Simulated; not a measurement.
Start of a relaxation of GaAs/ZnSe (001) superlattice on GaAs, mixed-cation interfaces in a 2x1 pattern:

```xyz
48
Lattice="8.1283 0.0000 0.0000 0.0000 4.0642 0.0000 0.0000 0.0000 34.3996" Properties=species:S:1:pos:R:3 pbc="T T T"
Zn     0.0000     0.0000    34.3996
Ga     4.0642     0.0000     0.0000
As     2.0321     0.0000     1.4354
As     6.0963     0.0000     1.4354
Ga     2.0321     2.0321     2.8709
Ga     6.0963     2.0321     2.8709
As     0.0000     2.0321     4.3063
As     4.0642     2.0321     4.3063
Ga     0.0000     0.0000     5.7418
Ga     4.0642     0.0000     5.7418
As     2.0321     0.0000     7.1772
As     6.0963     0.0000     7.1772
Ga     2.0321     2.0321     8.6126
Ga     6.0963     2.0321     8.6126
As     0.0000     2.0321    10.0481
As     4.0642     2.0321    10.0481
Ga     0.0000     0.0000    11.4835
Ga     4.0642     0.0000    11.4835
As     2.0321     0.0000    12.9190
As     6.0963     0.0000    12.9190
Ga     2.0321     2.0321    14.3544
Ga     6.0963     2.0321    14.3544
As     0.0000     2.0321    15.7899
As     4.0642     2.0321    15.7899
Zn     0.0000     0.0000    17.2253
Ga     4.0642     0.0000    17.2253
Se     2.0321     0.0000    18.6565
Se     6.0963     0.0000    18.6565
Zn     2.0321     2.0321    20.0877
Zn     6.0963     2.0321    20.0877
Se     0.0000     2.0321    21.5189
Se     4.0642     2.0321    21.5189
Zn     0.0000     0.0000    22.9501
Zn     4.0642     0.0000    22.9501
Se     2.0321     0.0000    24.3813
Se     6.0963     0.0000    24.3813
Zn     2.0321     2.0321    25.8125
Zn     6.0963     2.0321    25.8125
Se     0.0000     2.0321    27.2437
Se     4.0642     2.0321    27.2437
Zn     0.0000     0.0000    28.6749
Zn     4.0642     0.0000    28.6749
Se     2.0321     0.0000    30.1061
Se     6.0963     0.0000    30.1061
Zn     2.0321     2.0321    31.5373
Zn     6.0963     2.0321    31.5373
Se     0.0000     2.0321    32.9684
Se     4.0642     2.0321    32.9684
```

Computed with PBE (plane waves to 420 eV, PAW). Spin–orbit coupling is left out. Its k-point mesh 4×8×1, Fermi–Dirac width 0.01 eV.

Held fixed: cell quantities a, b, angles; free forces relaxed under 0.025 eV/Å.

**Question.** What does it relax into, and how much energy is released?

**Answer.** The energy falls by 0.287 eV, and the end has space group Pmm2, which the start had and the run cannot lower.

```xyz
48
Lattice="8.1283 0.0000 0.0000 0.0000 4.0642 0.0000 0.0000 0.0000 34.3936" Properties=species:S:1:pos:R:3 pbc="T T T"
Zn     0.0000     0.0000    34.3854
Ga     4.0642     0.0000     0.1855
As     1.9780     0.0000     1.4350
As     6.1504     0.0000     1.4350
Ga     2.0572     2.0321     2.8717
Ga     6.0712     2.0321     2.8717
As     0.0000     2.0321     4.2854
As     4.0642     2.0321     4.3285
Ga     0.0000     0.0000     5.7255
Ga     4.0642     0.0000     5.7570
As     2.0233     0.0000     7.1759
As     6.1050     0.0000     7.1759
Ga     2.0252     2.0321     8.6115
Ga     6.1032     2.0321     8.6115
As     0.0000     2.0321    10.0555
As     4.0642     2.0321    10.0362
Ga     0.0000     0.0000    11.4935
Ga     4.0642     0.0000    11.4704
As     2.0455     0.0000    12.9153
As     6.0829     0.0000    12.9153
Ga     1.9674     2.0321    14.3493
Ga     6.1609     2.0321    14.3493
As     0.0000     2.0321    15.8108
As     4.0642     2.0321    15.7640
Zn     0.0000     0.0000    17.0868
Ga     4.0642     0.0000    17.1709
Se     2.0435     0.0000    18.6611
Se     6.0848     0.0000    18.6611
Zn     2.0671     2.0321    20.0908
Zn     6.0612     2.0321    20.0908
Se     0.0000     2.0321    21.4856
Se     4.0642     2.0321    21.5538
Zn     0.0000     0.0000    22.9243
Zn     4.0642     0.0000    22.9770
Se     2.0170     0.0000    24.3782
Se     6.1113     0.0000    24.3782
Zn     2.0199     2.0321    25.8086
Zn     6.1085     2.0321    25.8086
Se     0.0000     2.0321    27.2536
Se     4.0642     2.0321    27.2191
Zn     0.0000     0.0000    28.6872
Zn     4.0642     0.0000    28.6463
Se     2.0514     0.0000    30.0952
Se     6.0769     0.0000    30.0952
Zn     2.0071     2.0321    31.5260
Zn     6.1212     2.0321    31.5260
Se     0.0000     2.0321    32.9280
Se     4.0642     2.0321    32.9897
```
